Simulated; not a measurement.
Take NbN in the rock salt structure (space group Fm-3m, No. 225; a = 4.411 Å) as the base.

Computed with r2SCAN, no SOC.

For the base:

The volume per atom is 10.73 Å³.

Now apply this change: a hydrostatic pressure of 4.2 GPa.

Task: How does this affect the volume per atom?

Result: The volume per atom drops by 0.13 Å³ to 10.60 Å³.

Load acts through the strain it causes; cell and atoms are relaxed under it. Whether these cells are dynamically stable was not tested. The final runs are not spin-polarised.
